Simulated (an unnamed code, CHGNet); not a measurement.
For cubic perovskite CsPbCl3 (cubic high-temperature phase), the machine-learned potential CHGNet 0.3.0 (trained on PBE and PBE+U data) gives:

* **lattice parameter a**: 5.743 Å
* **elastic constant C11**: 41.2 GPa
* **elastic constant C44**: 0.9 GPa
* **Voigt–Reuss–Hill shear modulus**: 4.1 GPa

Task: What does r²SCAN (plane waves, PAW; the unnamed code) give for the same quantities?

Result: 
- lattice constant a: 5.673 Å (drops by 1.2 %)
- elastic constant C11: 57.9 GPa (rises by 41 %)
- elastic constant C44: 5.4 GPa (grows by 500 %)
- Voigt–Reuss–Hill shear modulus: 10.5 GPa (rises by 160 %)

Changes are worked out from the printed values.

Unless a cell is named, each level is at its own relaxed cell (CHGNet 0.3.0 37.87, r²SCAN 36.52 Å³/atom).

Levels without +SOC leave out spin–orbit coupling, which shifts energies and cells of such heavy elements.

Caveats: the relaxation could not lower the start's symmetry, so the cell can be a saddle point above a distorted one (CHGNet 0.3.0, r²SCAN). The unnamed code's density-functional and Hartree–Fock values are scalar-relativistic unless marked +SOC, with PAW data made under PBE.
